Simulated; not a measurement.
Si under load (space group I4_1/amd), PBEsol with spin-orbit coupling, rigid bands run with an electronic-structure code. Condition of this run: uniaxial stress zz = -2 GPa (compression positive) (the target of the relaxation). Band gap 0.35 eV, N_c = 1.95e19 cm⁻³ and N_v = 1.06e19 cm⁻³ at 300 K, conductivity masses along x (a = (0.00, 2.70, 2.76) Å; b = (2.70, 0.00, 2.76) Å; c = (2.70, 2.70, 0.00) Å) of 0.341 mₑ (electrons) and 0.297 mₑ (holes). Take k_BT = 0.02585 eV.

Task: Find the intrinsic carrier density and the intrinsic Fermi level.

Result: n_i = √(N_c N_v) exp(−E_g/2k_BT) = 1.44e19 × exp(−6.77) = 1.7e16 cm⁻³. The level lies (k_BT/2) ln(N_v/N_c) = -8 meV from mid-gap (positive towards the conduction band). Each 0.1 eV added to the gap lowers n_i by a factor of 6.9.

Task: What built-in voltage has an abrupt junction with N_A = 1e17 and N_D = 1e17 cm⁻³, all dopants ionised?

Result: V_bi = E_g/e − (k_BT/e) ln(N_c N_v/(N_A N_D)) = 0.35 − 0.02585 × 9.94 = 0.09 V, for the computed gap.

Task: What thermal injection velocity √(2k_BT/πm) limits a ballistic channel along the direction named?

Result: 9.21e6 cm/s for electrons and 9.87e6 cm/s for holes, a ratio of √(m_h/m_e) = 0.933, for dilute carriers.

Rigid bands with the computed gap; masses take one relaxation time for all states.
